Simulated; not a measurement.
## A computed series for hypothetical CsCl type LaP: response to strain

Consider LaP in the CsCl type structure (space group Pm-3m, No. 221; a hypothetical phase, not in the database extracts checked; relaxed with 0.1 eV smearing).

```xyz
2
Lattice="3.6409 0.0000 0.0000 0.0000 3.6409 0.0000 0.0000 0.0000 3.6409" Properties=species:S:1:pos:R:3 pbc="T T T"
La     0.0000     0.0000     0.0000
P      1.8205     1.8205     1.8205
```

Strains are applied to the cell and any free atomic positions relax.

Level of theory: DFT with PBE, PAW potentials and a 420 eV plane-wave cutoff, no spin-orbit coupling.

Notes on the quantities. energy relative to the base: free energy F.

| isotropic strain (%) | energy relative to the base (meV/atom) |
|---|---|
| -3.52 | 68.7 |
| 0 | 0.0 |
| 1.42 | 9.7 |
| 2.59 | ? |
| 2.92 | 39.2 |

### Question
Fit ΔE = Aε² + Bε³ (ε in %) to the rows shown and predict the withheld row.

### Answer
Least squares on the printed values gives A = 5.03 and B = -0.15 meV/atom (largest residual 0.0 meV/atom); this predicts 31.2 meV/atom, and the run gives 31.2 meV/atom, in agreement.

Whether these cells are dynamically stable was not tested. All final runs are without spin polarisation.
